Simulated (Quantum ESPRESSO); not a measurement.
Short convergence ladders for ScCd (P4mm, 2 atoms in the cell)

```
ScCd
1.0
    3.54389     0.00000     0.00000
    0.00000     3.54389     0.00000
    0.00000     0.00000     3.54389
Sc Cd
1 1
Cartesian
  1.77195   1.77195   1.82195
  0.00000   0.00000   0.00000
```

Base method: PBEsol, GBRV 1.5 ultrasoft (PBESOL) pseudopotentials (plane waves; Quantum ESPRESSO).

Base settings: ecutwfc = 50 Ry; ecutrho = 400 Ry; occupations = smearing; smearing = gaussian; degauss = 0.0073499 Ry; potentials = {Sc: sc_pbesol_v1.uspp.F.UPF, Cd: cd_pbesol_v1.uspp.F.UPF}; K_POINTS = automatic 4 4 4 0 0 0; conv_thr = 1e-10 Ry; mixing_beta = 0.7.

The count of work is k-points × plane waves × bands × iterations; it is no time. Core times come from one kind of shared machine, to one figure; runs under 30 s give none.

**The k-point mesh at a smearing width of 0.02 eV**

In this ladder: degauss = 0.00147 Ry.

Only quantities that move along the ladder and can be compared are tabulated.

| K_POINTS | free energy less the last step's (meV/atom) | pressure (GPa) | largest difference of a force vector from the last step's (eV/Å) | count of work / last | core time / last (rough) |
|---|---|---|---|---|---|
| automatic 3 3 3 0 0 0 | 80.27 | -3.68 | 0.010 | 0.0057 | – |
| automatic 4 4 4 0 0 0 | 71.67 | -3.60 | 0.008 | 0.017 | – |
| automatic 5 5 5 0 0 0 | 5.85 | -3.56 | 0.013 | 0.017 | – |
| automatic 6 6 6 0 0 0 | -6.33 | -3.78 | 0.005 | 0.043 | – |
| automatic 7 7 7 0 0 0 | 0.07 | -3.77 | 0.004 | 0.042 | – |
| automatic 10 10 10 0 0 0 | -0.44 | -3.71 | 0.001 | 0.13 | 0.2 |
| automatic 15 15 15 0 0 0 | -0.01 | -3.72 | 0.000 | 0.30 | 0.3 |
| automatic 22 22 22 0 0 0 | 0.00 | -3.73 | 0.000 | 1.0 | 1 |

Coarsest K_POINTS that holds the pressure within 0.05 GPa of the last step, with all finer ones: automatic 7 7 7 0 0 0, at 0.042 of the last step's count of work; the step before is off by 0.05 GPa.

Coarsest K_POINTS that holds the free energy within 2 meV/atom of the last step, with all finer ones: automatic 7 7 7 0 0 0, at 0.042 of the last step's count of work; the step before is off by 6.3 meV/atom.

**The width of Gaussian smearing**

In this ladder: K_POINTS = automatic 7 7 7 0 0 0.

Narrow widths need finer meshes than wide ones, so the last steps can hold mesh noise.

Only quantities that move along the ladder and can be compared are tabulated; pressure and forces are left out, as mesh noise rules them at narrow widths.

| degauss | free energy less the last step's (meV/atom) | energy extrapolated to zero width less the last step's (meV/atom) |
|---|---|---|
| 0.073499 Ry | -213.41 | -8.09 |
| 0.036749 Ry | -49.96 | -4.82 |
| 0.02205 Ry | -12.80 | -1.49 |
| 0.0147 Ry | 0.00 | 0.00 |

Widest degauss that holds the free energy within 5 meV/atom: not settled: the last two steps still differ by 13 meV/atom, over half the tolerance, so the ladder does not show it.

Widest degauss that holds the energy extrapolated to zero width within 2 meV/atom: not settled: the last two steps still differ by 1.5 meV/atom, over half the tolerance, so the ladder does not show it.

The extrapolation to zero width removes most of the smearing's effect on the energy.

**The SCF threshold**

The mesh stays at the base's, so the ladder's end is converged at best in this setting alone.

Only quantities that move along the ladder and can be compared are tabulated.

| conv_thr | free energy less the last step's (meV/atom) | largest difference of a force vector from the last step's (eV/Å) | count of work / last |
|---|---|---|---|
| 0.0073 Ry | 2.54 | 0.014 | 0.29 |
| 0.00073 Ry | 2.54 | 0.014 | 0.29 |
| 7.3e-05 Ry | 0.02 | 0.004 | 0.43 |
| 7.3e-06 Ry | 0.02 | 0.004 | 0.43 |
| 7.3e-07 Ry | 0.00 | 0.001 | 0.50 |
| 7.3e-09 Ry | 0.00 | 0.000 | 0.64 |
| 1e-10 Ry | 0.00 | 0.000 | 0.71 |
| 7.3e-12 Ry | 0.00 | 0.000 | 0.86 |
| 7.3e-14 Ry | 0.00 | 0.000 | 1.0 |

Coarsest conv_thr that holds the free energy within 1 meV/atom of the last step, with all finer ones: 7.3e-05 Ry, at 0.43 of the last step's count of work; the step before is off by 2.5 meV/atom.

Coarsest conv_thr that holds the forces within 0.005 eV/Å of the last step, with all finer ones: 7.3e-05 Ry, at 0.43 of the last step's count of work; the step before is off by 0.014 eV/Å.

Two neighbours can agree and both be off: 0.0073 Ry and 0.00073 Ry differ by 0.00 meV/atom in the free energy, yet lie about 2.5 meV/atom from the last step.

On the base run: the starting cell comes from a database of computed structures (which also holds hypothetical and non-ambient phases and stackings), without a prior relaxation at this level. Its lattice was rescaled by up to half a per cent. One atom was moved a little off its site on purpose. In the base run, with a pressure of about -4 GPa the cell is away from its equilibrium volume at this level. Without a gap this mesh is coarse (it stands for a supercell whose shortest vector is 14 Å).

Left out of this page: 1 run of the series outside the window shown, repeating another row's setting, or not comparable.
